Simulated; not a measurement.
**ZnSnP2: response to strain**

Take ZnSnP2 in the chalcopyrite structure (space group I-42d, No. 122; a = 5.702 Å, c = 11.436 Å) as the base.

Strains are applied to the cell and any free atomic positions relax.

Method: DFT with PBE, PAW potentials and a 420 eV plane-wave cutoff, scalar-relativistic without spin-orbit coupling.

Notes on the quantities. energy relative to the base: free energy F.

| isotropic strain (%) | energy relative to the base (meV/atom) |
|---|---|
| -5.63 | 165.3 |
| -4.99 | ? |
| -0.73 | 2.3 |
| 0 | 0.0 |
| 0.49 | 1.0 |
| 0.78 | 2.5 |

Q: Fit ΔE = Aε² + Bε³ (ε in %) to the rows shown and predict the withheld row.

A: Least squares on the printed values gives A = 4.23 and B = -0.18 meV/atom (largest residual 0.0 meV/atom); this predicts 127.1 meV/atom, and the run gives 126.8 meV/atom, 0.3 lower.

Whether these cells are dynamically stable was not tested.
